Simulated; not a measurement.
Pressure series in YNbN3

Take YNbN₃ (space group R3c, No. 161; a hypothetical crystal, made by putting these elements on the sites of a known structure type; metallic, with a net moment of about 1.8 μB per cell) as the base.

```
YNbN3
1.0
    2.79309     1.61259     4.68159
   -2.79309     1.61259     4.68159
    0.00000    -3.22518     4.68159
Y Nb N
2 2 6
Direct
  0.27190   0.27190   0.27190
  0.77190   0.77190   0.77190
  0.50324   0.50324   0.50324
  0.00324   0.00324   0.00324
  0.15038   0.72335   0.33281
  0.72335   0.33281   0.15038
  0.33281   0.15038   0.72335
  0.83281   0.22335   0.65038
  0.65038   0.83281   0.22335
  0.22335   0.65038   0.83281
```

Cell and atoms are relaxed at each pressure.

Level of theory: plane-wave PAW DFT at the PBEsol level (unnamed code 420 eV), scalar-relativistic without spin-orbit coupling.

```csv
pressure (GPa),volume per atom (Å³/atom)
-1,12.730
0,12.652
0.3,12.631
0.7,12.599
1.5,?
3,12.432
5,12.297
7.5,12.137
10,11.988
```

Fit the third-order Birch–Murnaghan form P(V) = (3B₀/2)[(V₀/V)^(7/3) − (V₀/V)^(5/3)]·[1 + (3/4)(B₀′ − 4)((V₀/V)^(2/3) − 1)] (squares taken in P) to the rows shown and predict the withheld row.

Least squares on the printed values gives V₀ = 12.652 Å³/atom, B₀ = 165 GPa, B₀′ = 4.4; this predicts 12.540 Å³/atom, and the run gives 12.540 Å³/atom, in agreement.

The magnetic state is the one reached from the starting moments; another order may lie lower, and small cells can't hold many antiferromagnetic ones. Load acts through the strain it causes; cell and atoms are relaxed under it. Whether these cells are dynamically stable was not tested. No other phases were tried under pressure.
